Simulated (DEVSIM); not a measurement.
Structure: W/Ta2O5/SiO2/n-Si capacitor, at 300 K.

```csv
layer (left to right),material,thickness (nm),Nd (cm⁻³)
1,Ta2O5,2.80,-
2,SiO2,1.10,-
3,Si,970,3.5e16
```

Metal gate on the left, work function 4.6 eV. Fixed charge at the semiconductor interface 0 cm⁻² (in units of +e); no interface traps.

This is a model device: material constants are rounded textbook-type values typed into the input, and sizes, dopings and lifetimes were drawn at random. Values at 300 K.

| parameter | Ta2O5 | SiO2 | Si |
|---|---|---|---|
| gap (eV) | 4.4 | 9 | 1.124 |
| affinity (eV) | 3.3 | 0.9 | 4.05 |
| permittivity | 24 | 3.9 | 11.7 |
| Nc (cm⁻³) | - | - | 2.86e19 |
| Nv (cm⁻³) | - | - | 3.1e19 |

Simulated with DEVSIM: 1D Poisson equation in equilibrium, Boltzmann statistics, complete ionisation; no quantum confinement or tunnelling. Metal contacts follow the ideal Schottky-Mott rule: no Fermi-level pinning, no interface dipoles.

Tabulate band edges, carrier densities and field at -0.2 V on the gate.

Energies count from the Fermi level of the right contact; mesh points crowd at the junctions.

```json
[
 {"x (μm)": "0.000", "Ec (eV)": "1.500", "Ev (eV)": "-2.900", "n (cm⁻³)": "< 1e2", "p (cm⁻³)": "< 1e2", "field (V/cm)": "-36000"},
 {"x (μm)": "0.0008386", "Ec (eV)": "1.497", "Ev (eV)": "-2.903", "n (cm⁻³)": "< 1e2", "p (cm⁻³)": "< 1e2", "field (V/cm)": "-36000"},
 {"x (μm)": "0.001722", "Ec (eV)": "1.494", "Ev (eV)": "-2.906", "n (cm⁻³)": "< 1e2", "p (cm⁻³)": "< 1e2", "field (V/cm)": "-36000"},
 {"x (μm)": "0.002624", "Ec (eV)": "1.490", "Ev (eV)": "-2.910", "n (cm⁻³)": "< 1e2", "p (cm⁻³)": "< 1e2", "field (V/cm)": "-36000"},
 {"x (μm)": "0.003368", "Ec (eV)": "3.877", "Ev (eV)": "-5.123", "n (cm⁻³)": "< 1e2", "p (cm⁻³)": "< 1e2", "field (V/cm)": "-220000"},
 {"x (μm)": "0.003981", "Ec (eV)": "0.715", "Ev (eV)": "-0.409", "n (cm⁻³)": "2.8e7", "p (cm⁻³)": "4.1e12", "field (V/cm)": "-75000"},
 {"x (μm)": "0.005184", "Ec (eV)": "0.706", "Ev (eV)": "-0.418", "n (cm⁻³)": "4.0e7", "p (cm⁻³)": "2.9e12", "field (V/cm)": "-74000"},
 {"x (μm)": "0.008836", "Ec (eV)": "0.679", "Ev (eV)": "-0.445", "n (cm⁻³)": "1.1e8", "p (cm⁻³)": "1.0e12", "field (V/cm)": "-72000"},
 {"x (μm)": "0.01473", "Ec (eV)": "0.637", "Ev (eV)": "-0.487", "n (cm⁻³)": "5.6e8", "p (cm⁻³)": "2.1e11", "field (V/cm)": "-69000"},
 {"x (μm)": "0.02633", "Ec (eV)": "0.561", "Ev (eV)": "-0.563", "n (cm⁻³)": "1.1e10", "p (cm⁻³)": "1.1e10", "field (V/cm)": "-63000"},
 {"x (μm)": "0.04913", "Ec (eV)": "0.432", "Ev (eV)": "-0.692", "n (cm⁻³)": "1.6e12", "p (cm⁻³)": "7.5e7", "field (V/cm)": "-50000"},
 {"x (μm)": "0.1184", "Ec (eV)": "0.213", "Ev (eV)": "-0.911", "n (cm⁻³)": "7.7e15", "p (cm⁻³)": "15000", "field (V/cm)": "-14000"},
 {"x (μm)": "0.2301", "Ec (eV)": "0.174", "Ev (eV)": "-0.950", "n (cm⁻³)": "3.5e16", "p (cm⁻³)": "3400", "field (V/cm)": "-140"},
 {"x (μm)": "0.4500", "Ec (eV)": "0.173", "Ev (eV)": "-0.951", "n (cm⁻³)": "3.5e16", "p (cm⁻³)": "3300", "field (V/cm)": "≈ 0"},
 {"x (μm)": "0.7591", "Ec (eV)": "0.173", "Ev (eV)": "-0.951", "n (cm⁻³)": "3.5e16", "p (cm⁻³)": "3300", "field (V/cm)": "≈ 0"},
 {"x (μm)": "0.8689", "Ec (eV)": "0.173", "Ev (eV)": "-0.951", "n (cm⁻³)": "3.5e16", "p (cm⁻³)": "3300", "field (V/cm)": "≈ 0"},
 {"x (μm)": "0.9211", "Ec (eV)": "0.173", "Ev (eV)": "-0.951", "n (cm⁻³)": "3.5e16", "p (cm⁻³)": "3300", "field (V/cm)": "≈ 0"},
 {"x (μm)": "0.9476", "Ec (eV)": "0.173", "Ev (eV)": "-0.951", "n (cm⁻³)": "3.5e16", "p (cm⁻³)": "3300", "field (V/cm)": "≈ 0"},
 {"x (μm)": "0.9640", "Ec (eV)": "0.173", "Ev (eV)": "-0.951", "n (cm⁻³)": "3.5e16", "p (cm⁻³)": "3300", "field (V/cm)": "≈ 0"},
 {"x (μm)": "0.9695", "Ec (eV)": "0.173", "Ev (eV)": "-0.951", "n (cm⁻³)": "3.5e16", "p (cm⁻³)": "3300", "field (V/cm)": "≈ 0"},
 {"x (μm)": "0.9722", "Ec (eV)": "0.173", "Ev (eV)": "-0.951", "n (cm⁻³)": "3.5e16", "p (cm⁻³)": "3300", "field (V/cm)": "≈ 0"},
 {"x (μm)": "0.9739", "Ec (eV)": "0.173", "Ev (eV)": "-0.951", "n (cm⁻³)": "3.5e16", "p (cm⁻³)": "3300", "field (V/cm)": "≈ 0"}
]
```
